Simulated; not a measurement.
Band offsets of SrHfO3 less SrTiO3 at a (001) junction, both in the cubic perovskite type (SrHfO3 held in this type, which need not be the stable form; untilted and non-polar, as the cell's symmetry holds it, where a distortion can lie lower; ending in P4/mmm with a mean c/a of 0.92, so no longer cubic) on the lattice of SrHfO3 strained by +3 %, plain interfaces, from a 4/4 superlattice relaxed at PBE. Every level ran on that geometry; hybrids on coarser meshes.

Levels used, each named beside its values: PBE (plane waves to 420 eV, PAW); HSE06 (plane waves to 420 eV, PAW); HSE06 with spin-orbit coupling (plane waves to 420 eV, PAW). Geometries and values that name no level are of the first. Values not marked SOC have no spin–orbit coupling; the runs are not spin-polarised; PBE gaps are too small against experiment. Its k-point mesh 6×6×1, Fermi–Dirac width 0.01 eV. HSE06 ran on meshes of its own (5×5×5, 4×4×1, 4×4×5, 4×4×4); its edges and gaps are taken over the mesh and over extra points off it, mostly where PBE has its edges.

```csv
level,valence offset (eV),conduction offset (eV),alignment
PBE,-0.16,–,–
"HSE06 edges, PBE line-up",[?],[?],[?]
HSE06,[?],[?],–
HSE06+SOC,[?],[?],[?]
```

### Question
Some entries are withheld; supply them.

### Answer

- HSE06 edges, PBE line-up, valence offset (eV): -0.17
- HSE06 edges, PBE line-up, conduction offset (eV): +1.94
- HSE06 edges, PBE line-up, alignment: type I
- HSE06, valence offset (eV): -0.11
- HSE06, conduction offset (eV): +1.99
- HSE06+SOC, valence offset (eV): -0.11
- HSE06+SOC, conduction offset (eV): +1.97
- HSE06+SOC, alignment: type I

Against the last row, PBE's valence offset differs by -0.05 eV (PBE less that row).
